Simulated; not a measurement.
```xyz
15
Lattice="15.5000 0.0000 0.0000 0.0000 17.0000 0.0000 0.0000 0.0000 3.8484" Properties=species:S:1:pos:R:3 pbc="T T T"
Fe     6.0412     5.5626     1.9242
Fe     5.7654     7.0415     3.8484
Fe     5.7253     8.5000     1.9242
Fe     5.7654     9.9585     3.8484
Fe     6.0412    11.4374     1.9242
Fe     7.7500     5.5591     0.0000
Fe     7.7500     7.1073     1.9242
Fe     7.7500     8.5000     0.0000
Fe     7.7500     9.8927     1.9242
Fe     7.7500    11.4409     0.0000
Fe     9.4588     5.5626     1.9242
Fe     9.7346     7.0415     0.0000
Fe     9.7747     8.5000     1.9242
Fe     9.7346     9.9585     0.0000
Fe     9.4588    11.4374     1.9242
```

Method: PBE (plane waves to 420 eV, PAW). Mesh 1×1×16. Collinear spin, started with parallel moments, and moments remain. It repeats along c; a and b span vacuum. A model structure. It keeps the symmetry and period of its start, so it need not be a minimum against all distortions. No Hubbard term is applied. Fermi–Dirac width 0.05 eV. Buckling under compression is shut out by symmetry and the short period.

Problem. Say what this body is, and give its properties.

Solution. Bare Fe wire along [110], 15 atoms a period. An idealised model, cut from the bulk lattice.
- largest distance between nuclei across the axis = 6.80 Å
- energy over the bulk Fe = +1035 meV/atom
- net spin moment = 41.00 μB a period
- PBE gap = none (under 0.01 eV)
- axial stiffness dF/dε = 31 nN
